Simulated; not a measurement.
# (BaSnO3)1/(LaScO3)2 cubic perovskite (001) superlattice on BaSnO3 (LaScO3 held in this type, which need not be the stable form; untilted, as the cell's symmetry holds it, where a distortion can lie lower)

A (001) superlattice of 1 unit cells of BaSnO3 and 2 of LaScO3 (both in the cubic perovskite type), in-plane lattice that of BaSnO3; the cell holds Ba1O9Sn1La2Sc2 (LaScO3 held in this type, which need not be the stable form; untilted, as the cell's symmetry holds it, where a distortion can lie lower).

These are PBE (plane waves to 420 eV, PAW) values and carry that method's errors. No spin–orbit coupling. Its k-point mesh 9×9×3, Fermi–Dirac width 0.05 eV.

```
Property                                                                                   Value
-------------------------------------------------------------------------  ---------------------
period                                                                                   12.40 Å
in-plane lattice vector                                                                  4.176 Å
strain of bulk LaScO3 held on this lattice, in plane and along the normal  +2.59 %, then -1.14 %
```

```yaml
crystal:
  lattice:
    - [4.17602, 0.00000, 0.00000]
    - [0.00000, 4.17602, 0.00000]
    - [0.00000, 0.00000, 12.39597]
  atoms:
    - { symbol: Ba, position: [0.00000, 0.00000, 0.01623] }
    - { symbol: O, position: [0.50000, 0.50000, 0.00401] }
    - { symbol: Sn, position: [0.50000, 0.50000, 0.17230] }
    - { symbol: O, position: [0.50000, 0.00000, 0.17373] }
    - { symbol: O, position: [0.00000, 0.50000, 0.17373] }
    - { symbol: La, position: [0.00000, 0.00000, 0.36195] }
    - { symbol: O, position: [0.50000, 0.50000, 0.33324] }
    - { symbol: Sc, position: [0.50000, 0.50000, 0.50426] }
    - { symbol: O, position: [0.50000, 0.00000, 0.48427] }
    - { symbol: O, position: [0.00000, 0.50000, 0.48427] }
    - { symbol: La, position: [0.00000, 0.00000, 0.69714] }
    - { symbol: O, position: [0.50000, 0.50000, 0.66589] }
    - { symbol: Sc, position: [0.50000, 0.50000, 0.83613] }
    - { symbol: O, position: [0.50000, 0.00000, 0.81560] }
    - { symbol: O, position: [0.00000, 0.50000, 0.81560] }
```
